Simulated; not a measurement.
Input:

```
ZnS
1.0
    0.05443     2.72172     2.72172
    2.72172     0.05443     2.72172
    2.77615     2.77615     0.00000
Zn S
1 1
Cartesian
  0.00000   0.00000   0.01826
  1.38808   1.38808   1.34259
```

No spin polarisation.

The values are results of PBE, spin-orbit coupling left out, not measurements. Γ-centred 10×10×10 mesh, Fermi–Dirac width 0.05 eV.

**Question.** What is the computed valence-band top at Γ (three highest levels, from the VBM)?

**Answer.** 0.00, -0.12, -0.20 eV.

**Question.** Predict the band gap.

**Answer.** 1.89 eV.

The cells carry an imposed strain or load. Whether these cells are dynamically stable was not tested. The cell was made from ZnS in the zinc blende structure (space group F-43m, No. 216) by this change: tensor shear ε_xy = +2.00 %.
